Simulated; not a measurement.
**Worked sum: energy of one form of Si over another**

We look at the energy of one form of Si over another. The value is E(A) − E(B), in meV per atom.

A: Si (Cmcm), 12 atoms in the cell; this is a structure built by hand that this text hasn't matched to a measured one.
```
CELL_PARAMETERS angstrom
     -3.85246     0.00000     0.00000
      1.92623    -5.37566     0.00000
      0.00000     0.00000    12.74833
ATOMIC_POSITIONS crystal
  Si 0.75714 0.51427 0.94532
  Si 0.24286 0.48573 0.05468
  Si 0.24286 0.48573 0.44532
  Si 0.75714 0.51427 0.55468
  Si 0.42877 0.85755 0.15724
  Si 0.57123 0.14245 0.84276
  Si 0.57123 0.14245 0.65724
  Si 0.42877 0.85755 0.34276
  Si 0.97141 0.94283 0.90951
  Si 0.02859 0.05717 0.09049
  Si 0.02859 0.05717 0.40951
  Si 0.97141 0.94283 0.59049
```

B: Si (diamond, Fd-3m), 2 atoms in the cell. Conventional cell: a = 5.4700 Å, b = 5.4700 Å, c = 5.4700 Å, α = 90.00°, β = 90.00°, γ = 90.00°.

Method: PAW, neutral cells at 0 K with nuclei at rest, on structures from PBE. The program runs with its default PAW set. Other levels take these structures. The lattices are those relaxed with PBE, so at other levels the solids can be strained, which adds to the spread. A dispersion term (D3(BJ), or D4 for r2SCAN) was computed beside these levels and is taken off wherever the name lacks it. No phonons were computed, so the higher form may be unstable once its symmetry is let go.

Total energies of the cells in eV, at zero smearing width. They compare only within one column; the weights balance every element.

| cell | atoms | weight | r2SCAN | r2SCAN+D4 |
|---|---|---|---|---|
| A: Si (Cmcm) | 12 | +1 | -7667.46284 | -7668.76344 |
| B: Si (diamond) | 2 | −6 | -1278.13039 | -1278.36436 |

r2SCAN: (-7667.46284) − 6 × (-1278.13039) = 1.319 eV; dividing by 12 atoms gives 110 meV/atom.

r2SCAN+D4: (-7668.76344) − 6 × (-1278.36436) = 1.423 eV; dividing by 12 atoms gives 119 meV/atom.

What follows from the r2SCAN value: Against the thermal energy at 300 K, k_BT = 25.9 meV, the difference of 110.0 meV per atom is 4.2 k_BT. To turn the order at 1000 K, where k_BT = 86.2 meV, the higher one would need 1.3 k_B per atom more entropy.
